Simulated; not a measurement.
Consider this model of amorphous B₃₀O₄₅.

```xyz
75
Lattice="9.5531 0.0000 0.0000 0.0000 9.5531 0.0000 0.0000 0.0000 9.5531" Properties=species:S:1:pos:R:3 pbc="T T T"
B      1.3285     1.0403     0.0878
B      2.7267     4.1876     1.5440
B      3.8422     2.2030     7.7573
B      0.4267     8.9242     5.5093
B      7.7404     1.9750     5.8598
B      1.8857     0.7093     7.1909
B      8.2747     8.2599     1.0433
B      4.2394     2.0728     3.9897
B      5.6234     5.7004     1.5648
B      3.1618     0.0174     3.8574
B      1.6883     5.1208     8.7779
B      4.6593     6.7713     9.1985
B      4.5638     8.0147     5.4388
B      1.3642     4.2638     3.8259
B      6.9608     3.8823     0.4833
B      8.9191     2.4038     0.1040
B      0.8423     7.2980     0.1275
B      7.5797     1.0251     8.2496
B      6.6639     5.0603     3.6893
B      6.9111     6.8812     5.4721
B      4.4471     3.7851     5.9649
B      1.9502     8.8163     1.7940
B      4.1548     6.1227     6.8917
B      8.4401     9.2880     3.3322
B      6.5017     1.2199     3.8785
B      1.1198     4.7517     6.3678
B      9.1616     6.7302     6.2591
B      8.4996     3.5722     4.0484
B      4.6171     2.9055     0.4103
B      6.2921     8.6664     9.0980
O      3.8382     7.3670     6.4070
O      4.6508     3.1327     7.1598
O      1.7634     7.6691     1.0637
O      9.1026     9.2989     4.5230
O      2.3261     4.3434     2.8540
O      5.9864     2.9265     0.2667
O      1.1730     6.3884     8.7091
O      5.8767     7.7204     5.1979
O      1.7568     4.4138     7.5653
O      3.0542     1.3959     3.7851
O      1.7087     4.4081     5.1686
O      4.3666     3.1835     4.7564
O      6.6413     5.1765     0.7851
O      9.1004     7.7659     0.0657
O      1.6758     0.5128     1.2997
O      2.4857     8.6834     3.0514
O      9.4643     5.4169     6.4180
O      5.3300     1.5764     3.2929
O      2.0517     4.6185     0.4438
O      8.6069     2.8116     5.1805
O      0.0639     4.0470     3.4253
O      7.8653     7.2251     6.3944
O      4.0192     9.0757     4.7914
O      2.9995     1.4701     6.9669
O      4.1776     5.8827     8.2590
O      4.4325     5.1620     5.9623
O      1.1857     0.3545     6.0690
O      6.6837     1.3759     5.2419
O      1.4812     0.3575     8.4590
O      8.3044     3.6101     0.3096
O      0.7216     2.2883     0.1382
O      7.9973     1.8098     7.1961
O      0.5922     7.6262     5.9275
O      3.8668     2.0851     9.1278
O      8.1914     1.2405     9.4545
O      5.1693     7.9601     8.7636
O      6.9517     8.4354     0.7326
O      5.6767     5.6188     2.9280
O      7.4331     0.6252     3.0669
O      7.1515     5.7142     4.7897
O      8.7921     8.4160     2.3240
O      4.6373     6.4415     0.9813
O      3.9937     3.6091     1.4061
O      7.2748     3.8539     3.4273
O      6.6405     0.0434     8.1426
```

Computed with PBE-D3(BJ), scalar-relativistic without spin-orbit coupling (plane waves to 420 eV, PAW).

The cell was made by melting and quenching with the CHGNet potential and then relaxed with DFT. O atoms were pushed apart under 1.9 Å during the dynamics, to hinder bonds among them. The hot cell started wider than the set density and was brought back towards it in steps. It is the lowest in DFT energy of 2 quenches. It is a model cell: composition and starting density were chosen by hand, and all elements were melted together. The geometry includes D3(BJ) dispersion. Its density started from a set value of 2.08 and ended at 1.99 g/cm³. Cooling (nominally 81 K/ps over its main leg) ran many orders faster than in experiment, which tends to leave more defects and strain. A cell of this size samples the disorder only roughly. The volume was free in the relaxation, at fixed shape. Stress components on the final sampling reach 2.1 GPa.

Bonds are counted up to B-B 1.97 Å, B-O 1.62 Å, O-O 1.58 Å. Two cations that share two anions don't count as bonded, nor two that share one unless they lie closer than B-B 1.80 Å.

Give the coordination numbers, mean bond lengths and angles.


```
Property                                                        Result
--------------------------------  ------------------------------------
Mean coordination of B by anions                      3.00 (30 with 3)
Mean coordination of O                                2.00 (45 with 2)
Mean B-O bond                     1.374 Å (spread 0.011 Å, 90 counted)
Bond angle at B                               mean 120.0°, spread 3.0°
Bond angle at O                              mean 132.9°, spread 10.4°
```

List the pairs of like atoms that count as bonded by the rules above.

There are none by these rules.
